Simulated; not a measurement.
Where the default PAW files enter, the runs use the earlier of the program's two default sets.

# Evanescent states of LiTaO₃ (R3c, 10 atoms a cell, 10.5 Å³ an atom) along the normal of (001)

The numbers are results of r2SCAN (plane waves, PAW), not measurements.

The gap is the functional's own. No spin-orbit coupling. Mid-gap values are those at the computed energy nearest the middle.

Energies count from the valence-band top; κ is the least over a 12×12 mesh across the current.

| E (eV) | κ (1/Å) | where |
|---|---|---|
| 0.10 | 0.213 | off Γ |
| 0.32 | 0.288 | Γ |
| 0.53 | 0.323 | Γ |
| 0.73 | 0.351 | Γ |
| 0.94 | 0.376 | Γ |
| 1.16 | 0.390 | off Γ |
| 1.36 | 0.401 | off Γ |
| 1.57 | 0.409 | off Γ |
| 1.78 | 0.414 | off Γ |
| 2.00 | 0.416 | off Γ |
| 2.21 | 0.415 | off Γ |
| 2.42 | 0.410 | off Γ |
| 2.62 | 0.402 | off Γ |
| 2.83 | 0.391 | off Γ |
| 3.04 | 0.377 | off Γ |
| 3.25 | 0.358 | off Γ |
| 3.46 | 0.335 | off Γ |
| 3.67 | 0.304 | off Γ |
| 3.88 | 0.263 | Γ |
| 4.09 | 0.201 | Γ |
| 4.30 | 0.091 | Γ |

**Question.** How thick must the barrier be to attenuate the transmission by 10^8 when the electrodes' Fermi level lies at 0.73 eV, and what attenuation does that film give at 1.16 eV?

**Answer.** d = 8 ln 10 / (2 × 0.351) = 26.2 Å. At 1.16 eV it gives 8 × 0.390/0.351 = 8.9 decades.
